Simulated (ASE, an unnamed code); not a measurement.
One thermal frame of composition Li2ClF, cell Li24Cl12F12, held well above this temperature first, at a temperature that wasn't checked against the liquidus, so perhaps supercooled [in the CHGNet run: it was liquid; mean temperature 947 K (target 980 K); density 1.41 g/cm³], 980 K, computed in the unnamed code (plane waves, PAW) at several levels on the same positions and k-sampling (Γ only); no spin polarisation or spin-orbit coupling.

Warnings of the HSE06 run: stress exchange threshold loose, stress scf threshold loose. 

The frame comes from MD with CHGNet (ASE). The base level is PBE (cutoff 420 eV), whose static pressure on this k-sampling is -1.0 GPa. On the run's last frame a denser k-mesh moved the forces by 0.005 eV/Å rms, the static pressure by -0.02 GPa and the free energy by -2 meV/atom, which is about how far such values are converged. CHGNet's forces on these frames are only 0.84 times the DFT ones, so the atoms are displaced more than DFT's own dynamics would at this temperature. That check is the base level's; hybrids converge more slowly with the size of the cell. Differences between levels on one k-sampling err less than the absolute values. Cutoffs of the other levels: 500 eV for r2SCAN, the files' default (420 eV for most) otherwise. Volume per atom 20.10 Å³.

```
level   static pressure less the base's (GPa)  rms force change from the base (eV/Å)  gap at the supercell's Γ (eV)                                    cost
------  -------------------------------------  -------------------------------------  -----------------------------  --------------------------------------
PBE                                         0                                      0                           2.95                                  (base)
r2SCAN                                      ?                                      ?                              ?  about 50 core-seconds (a rough figure)
HSE06                                       ?                                      ?                           4.19         around 120 core-seconds (rough)
```

Task: Fill in the missing entries.

Result: 
- r2SCAN, static pressure less the base's (GPa): -0.7
- r2SCAN, rms force change from the base (eV/Å): 0.03
- r2SCAN, gap at the supercell's Γ (eV): 3.45
- HSE06, static pressure less the base's (GPa): -0.6
- HSE06, rms force change from the base (eV/Å): 0.04

The unnamed code is a quantum-chemistry and plane-wave program.
